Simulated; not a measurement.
Take ZrSiO4 (space group I4_1/amd, No. 141) as the base.

```cif
data_O8Si2Zr2
_chemical_formula_sum 'O8 Si2 Zr2'
_space_group_name_H-M_alt 'P 1'
_space_group_IT_number 1
_cell_length_a 5.55906
_cell_length_b 5.55906
_cell_length_c 5.55906
_cell_angle_alpha 106.866
_cell_angle_beta 106.866
_cell_angle_gamma 114.818
loop_
_space_group_symop_operation_xyz
  'x, y, z'
loop_
_atom_site_label
_atom_site_type_symbol
_atom_site_fract_x
_atom_site_fract_y
_atom_site_fract_z
_atom_site_occupancy
O1 O 0.13688 0.32090 0.81597 1
O2 O 0.61312 0.92910 0.68403 1
O3 O 0.24507 0.92910 0.31597 1
O4 O 0.50493 0.32090 0.18403 1
O5 O 0.67910 0.86312 0.18403 1
O6 O 0.07090 0.75493 0.68403 1
O7 O 0.07090 0.38688 0.31597 1
O8 O 0.67910 0.49507 0.81597 1
Si1 Si 0.50000 0.50000 0.00000 1
Si2 Si 0.25000 0.75000 0.50000 1
Zr1 Zr 0.75000 0.25000 0.50000 1
Zr2 Zr 0.00000 0.00000 0.00000 1
```

Calculations: r2SCAN, no spin-orbit coupling.

Before the change:

| Property | Value |
|---|---|
| Lattice parameter a | 6.624 Å |

One thing is altered: full substitution Si → Pd, then cell and atoms are relaxed.

Tabulated Pauling electronegativity and covalent radius: Si 1.90, 1.11 Å; Pd 2.20, 1.39 Å.

Q: Predict the new lattice parameter a.

A: The lattice parameter a goes up by 0.0687 Å, from 6.624 Å to 6.692 Å.

Whether these cells are dynamically stable was not tested. As relaxed here, ZrPdO4 is a hypothetical phase, not in the database extracts checked.
